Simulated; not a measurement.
The reference is CsCl in the CsCl type structure (space group Pm-3m, No. 221; a = 4.205 Å). Axes: x, y, z lie along the cube axes.

Method: PBE (PAW; 420 eV plane waves; without spin-orbit coupling).

For the base:

The band gap is 5.01 eV and the shortest interatomic distance comes out as 3.642 Å.

It is then changed as follows: a free-standing slab of 3 layers (6 atoms, 2 a layer) is cut normal to [110], with 15 Å of vacuum and the in-plane cell held at bulk.

Question: How does this affect the band gap?

Answer: The band gap falls by 0.80 eV (5.01 eV → 4.21 eV).

Question: What does the calculation give for the excess energy per area of both faces after the change?

Answer: The excess energy per area of both faces (slab less bulk energy over the cell's area: twice a surface energy) is 0.28 J/m².

Question: How does this affect the gap character?

Answer: The gap character comes out as direct at Γ.

Question: Predict the new shortest interatomic distance.

Answer: The shortest interatomic distance shrinks by 0.052 Å, from 3.642 Å to 3.590 Å.

Question: What happens to the change of the spacing d12 from its bulk value of 2.974 Å?

Answer: The change of the spacing d12 from its bulk value of 2.974 Å amounts to -2.1 %.

The excess energy carries the mismatch between the slab's and the bulk's meshes. Whether these cells are dynamically stable was not tested. k-point labels follow each cell's own Brillouin zone.
